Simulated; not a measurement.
Here is the system:

```xyz
2
Lattice="0.0000 2.2683 2.2683 2.2683 0.0000 2.2683 2.2683 2.2683 0.0000" Properties=species:S:1:pos:R:3 pbc="T T T"
P      3.4024     3.4024     3.4024
B      0.0000     0.0000     0.0000
```

No spin polarisation.

Electron doping at 7.0×10^20 cm⁻³ (0.0163 per cell), with a uniform compensating background at fixed cell and a 300 K Fermi–Dirac width.

All numbers come from r2SCAN, no SOC. k-mesh 29×29×29 (Γ-centred); smearing 0.0259 eV (Fermi–Dirac).

Task: Predict the gap between the host's bands, gap character and Fermi level from band edge.

Result: Gap between the host's bands: 1.41 eV
Gap character: indirect, Γ → a point along ⟨100⟩, 1.15 Å⁻¹ from Γ
Fermi level relative to the doped band's edge (positive inside the band; to 0.05 eV): +0.20 eV

Carriers are added with a uniform compensating background; total energy and stress of such cells depend on the potential's zero and are not compared. Each relaxation kept the symmetry of its starting cell; stability was not tested.
